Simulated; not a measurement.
A thermal frame of Al3Sc (Cu3Au type, fully ordered), cell Sc8Al24, with the crystal as the starting point [in the run: it stayed crystalline]. All values below come from PBE (plane waves, PAW).

```json
{
  "plane_wave_cutoff": "420 eV",
  "k-points": "2x2x2 mesh shifted by half a step",
  "spin": "not polarised; no spin-orbit coupling"
}
```

A check of the k-sampling: on the last frame of the same run a denser mesh moved the PBE forces by 0.023 eV/Å rms, the static pressure by -0.08 GPa and the free energy by 9 meV/atom.

```xyz
32
Lattice="8.2524 0.0000 0.0000 0.0000 8.2524 0.0000 0.0000 0.0000 8.2524" Properties=species:S:1:pos:R:3:forces:R:3 pbc="T T T"
Al    0.0880    2.0682    2.0114  -0.206  -0.627   0.310
Al    2.1487   -0.1129    2.1673  -0.297   0.485  -0.538
Al    2.2554    2.0712    0.2013  -0.418  -0.359  -0.793
Sc    0.0626    0.0109   -0.0471   0.640  -0.332   0.493
Al    0.3399    1.9141    6.2443  -0.742   0.538  -0.453
Al    2.2396   -0.0949    6.1467  -0.579   0.101  -0.149
Al    2.1850    2.1054    4.0781  -0.007  -0.543   0.024
Sc    0.0521   -0.0738    4.1124   0.513   0.261  -0.153
Al   -0.0246    6.1097    1.9183   0.239   0.195   0.677
Al    1.9993    4.0307    2.0104   0.787   0.615   0.487
Al    2.0482    6.0946    0.0024   0.337   0.395  -0.116
Sc    0.0867    4.0499   -0.0451  -0.352   0.184  -0.262
Al    0.1212    6.1781    6.1165  -0.046  -0.344   0.107
Al    2.1421    4.0415    6.1970   0.284   0.217  -0.077
Al    2.2093    6.0862    4.0741  -0.406   0.051   0.274
Sc    0.0582    3.9800    4.1008   0.081   0.927   0.391
Al    4.2827    2.1429    2.0644  -0.168  -0.626  -0.009
Al    6.2331    0.0000    2.1529   0.188   0.001  -0.847
Al    6.3188    2.0314   -0.0298  -0.384   0.005  -0.123
Sc    4.0856   -0.0549   -0.0643   1.143  -0.085   0.768
Al    4.2273    1.9910    6.2337  -0.057   0.494   0.029
Al    6.2839   -0.0593    6.0901   0.052   0.108   0.579
Al    6.3344    2.0469    4.2234   0.037  -0.166  -0.133
Sc    4.2810    0.0846    4.1038  -0.557  -0.478   0.215
Al    4.1304    6.2844    2.1402   0.520  -0.615  -0.440
Al    6.2473    4.0214    2.0648   0.334   0.407  -0.125
Al    6.3502    6.2757   -0.1048  -0.633  -0.371   0.309
Sc    4.2279    4.1999    0.0829  -0.038  -0.233  -0.628
Al    4.2182    6.2055    6.0765  -0.130  -0.262   0.454
Al    6.1894    4.2527    6.1780   0.647  -0.692   0.419
Al    6.2305    6.0909    4.1337   0.374   0.394  -0.361
Sc    4.3316    4.0319    4.1575  -1.157   0.356  -0.328
```

### Question
At which temperature was this frame sampled?
(A) 310 K
(B) 110 K
(C) 60 K
(D) 180 K

### Answer
A, 310 K. The rms force component is 0.44 eV/Å.
